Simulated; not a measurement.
Step 5 of a relaxation of a melt-quenched model of amorphous silicon carbide (Si24C40). It is a model cell: composition and starting density were chosen by hand, and all elements were melted together.

```yaml
crystal:
  lattice:
    - [8.73155, -0.03179, 0.22002]
    - [-0.03179, 8.80743, -0.27936]
    - [0.22002, -0.27936, 8.35727]
  atoms:
    - { symbol: Si, position: [0.65696, 0.39026, 0.67776] }
    - { symbol: Si, position: [0.67440, 0.62097, 0.82655] }
    - { symbol: Si, position: [0.74196, 0.94606, 0.05214] }
    - { symbol: Si, position: [0.58472, 0.69070, 0.28149] }
    - { symbol: Si, position: [0.87442, 0.50647, 0.05783] }
    - { symbol: Si, position: [0.97901, 0.90794, 0.77035] }
    - { symbol: Si, position: [0.70794, 0.75393, 0.60578] }
    - { symbol: Si, position: [0.99916, 0.36026, 0.78589] }
    - { symbol: Si, position: [0.41980, 0.09361, 0.58006] }
    - { symbol: Si, position: [0.55013, 0.06429, 0.31608] }
    - { symbol: Si, position: [0.39012, 0.76182, 0.62773] }
    - { symbol: Si, position: [0.26955, 0.83402, 0.21413] }
    - { symbol: Si, position: [0.03927, 0.77062, 0.12917] }
    - { symbol: Si, position: [0.63848, 0.35047, 0.18224] }
    - { symbol: Si, position: [0.74262, 0.02044, 0.67357] }
    - { symbol: Si, position: [0.19304, 0.68106, 0.86233] }
    - { symbol: Si, position: [0.37812, 0.37981, 0.86392] }
    - { symbol: Si, position: [0.51237, 0.92994, 0.89258] }
    - { symbol: Si, position: [0.89558, 0.56570, 0.34636] }
    - { symbol: Si, position: [0.06475, 0.61107, 0.60493] }
    - { symbol: Si, position: [0.80500, 0.22513, 0.50833] }
    - { symbol: Si, position: [0.15635, 0.23592, 0.42345] }
    - { symbol: Si, position: [0.81250, 0.92220, 0.38464] }
    - { symbol: Si, position: [0.43222, 0.63429, 0.96401] }
    - { symbol: C, position: [0.24058, 0.00435, 0.93354] }
    - { symbol: C, position: [0.54619, 0.10012, 0.76314] }
    - { symbol: C, position: [0.86114, 0.64758, 0.90986] }
    - { symbol: C, position: [0.18172, 0.30408, 0.20194] }
    - { symbol: C, position: [0.34133, 0.24888, 0.19444] }
    - { symbol: C, position: [0.26432, 0.59247, 0.66216] }
    - { symbol: C, position: [0.33701, 0.30057, 0.53361] }
    - { symbol: C, position: [0.34399, 0.97475, 0.06383] }
    - { symbol: C, position: [0.87125, 0.12774, 0.18980] }
    - { symbol: C, position: [0.88358, 0.75332, 0.45918] }
    - { symbol: C, position: [0.95727, 0.46155, 0.50163] }
    - { symbol: C, position: [0.44493, 0.38061, 0.42966] }
    - { symbol: C, position: [0.16603, 0.13842, 0.94054] }
    - { symbol: C, position: [0.40075, 0.66435, 0.19054] }
    - { symbol: C, position: [0.84671, 0.29786, 0.95342] }
    - { symbol: C, position: [0.40318, 0.10590, 0.16594] }
    - { symbol: C, position: [0.54513, 0.65651, 0.50019] }
    - { symbol: C, position: [0.73359, 0.19978, 0.29676] }
    - { symbol: C, position: [0.16798, 0.28948, 0.88451] }
    - { symbol: C, position: [0.10039, 0.24594, 0.06159] }
    - { symbol: C, position: [0.14184, 0.91506, 0.48678] }
    - { symbol: C, position: [0.65389, 0.88589, 0.25174] }
    - { symbol: C, position: [0.56912, 0.26807, 0.82898] }
    - { symbol: C, position: [0.93505, 0.22581, 0.06928] }
    - { symbol: C, position: [0.04299, 0.55621, 0.17394] }
    - { symbol: C, position: [0.18539, 0.47392, 0.20399] }
    - { symbol: C, position: [0.67604, 0.28144, 0.96782] }
    - { symbol: C, position: [0.19787, 0.90583, 0.78783] }
    - { symbol: C, position: [0.89859, 0.81262, 0.96459] }
    - { symbol: C, position: [0.02389, 0.80522, 0.54984] }
    - { symbol: C, position: [0.99343, 0.30997, 0.55764] }
    - { symbol: C, position: [0.72651, 0.53935, 0.22199] }
    - { symbol: C, position: [0.43365, 0.38017, 0.25593] }
    - { symbol: C, position: [0.26831, 0.93567, 0.60770] }
    - { symbol: C, position: [0.96734, 0.02765, 0.29012] }
    - { symbol: C, position: [0.10478, 0.03534, 0.38224] }
    - { symbol: C, position: [0.99766, 0.57774, 0.81549] }
    - { symbol: C, position: [0.35858, 0.44988, 0.65563] }
    - { symbol: C, position: [0.51296, 0.48886, 0.54321] }
    - { symbol: C, position: [0.33380, 0.51822, 0.22355] }
```

These are PBE, scalar-relativistic without spin-orbit coupling (plane waves to 420 eV, PAW) values and carry that method's errors. Sampling: one k-point at (1/4, 1/4, 1/4); Fermi-Dirac width 0.05 eV; no spin polarisation.

Task: Give the forces on the atoms.

Result: 
```
atom     Fx     Fy     Fz
----  -----  -----  -----
Si1    0.56   1.13  -0.85
Si2   -0.01  -0.39  -0.20
Si3   -0.17   0.03  -0.08
Si4    0.09   0.02   0.23
Si5    0.01  -0.15   0.01
Si6   -0.03   0.09   0.03
Si7   -0.03   0.07  -0.04
Si8   -0.18  -0.04   0.02
Si9   -0.12   0.16  -0.17
Si10   0.01  -0.13  -0.05
Si11   0.41   0.05   0.03
Si12   0.25   0.06  -0.23
Si13   0.14   0.09  -0.21
Si14  -0.12  -0.09   0.09
Si15   0.14  -0.07   0.03
Si16  -0.16   0.48   0.79
Si17  -0.12   0.16   0.20
Si18   0.00  -0.20  -0.19
Si19  -0.27   0.01   0.03
Si20   0.29  -0.02   0.06
Si21  -0.16   0.09   0.06
Si22  -0.02   0.09  -0.13
Si23   0.01  -0.16  -0.42
Si24  -0.14  -0.44   0.29
C25   -0.09  -0.11  -0.32
C26    0.00   0.53  -0.34
C27    0.59   0.05   0.09
C28   -0.21   0.00   0.34
C29    0.14   0.10   0.02
C30    0.40  -0.12  -0.96
C31   -0.05  -0.16  -0.04
C32    0.12   0.09  -0.05
C33   -0.05  -0.08  -0.17
C34   -0.26  -0.10   0.29
C35    0.38  -0.18   0.03
C36   -0.08   0.28   0.31
C37    0.12   0.14   0.18
C38    0.05   0.04   0.09
C39    0.14   0.12  -0.05
C40   -0.05  -0.21  -0.18
C41   -0.03  -0.16   0.23
C42   -0.19   0.15   0.21
C43   -0.09   0.08   0.19
C44    0.04   0.23  -0.15
C45   -0.18   0.30  -0.05
C46    0.03  -0.13   0.09
C47   -0.95  -1.30   1.27
C48   -0.11  -0.22   0.02
C49    0.11   0.26   0.07
C50    0.08   0.05   0.05
C51    0.12  -0.04  -0.17
C52    0.07  -0.06   0.05
C53    0.16  -0.09   0.19
C54    0.08   0.05  -0.13
C55   -0.07   0.00   0.02
C56    0.07  -0.12   0.02
C57   -0.07   0.06   0.08
C58   -0.27   0.00  -0.11
C59   -0.08  -0.12  -0.22
C60    0.00  -0.18   0.23
C61    0.08   0.03  -0.02
C62   -0.08  -0.07  -0.01
C63   -0.08  -0.15  -0.30
C64   -0.18   0.20  -0.08
```
(forces in eV/Å)
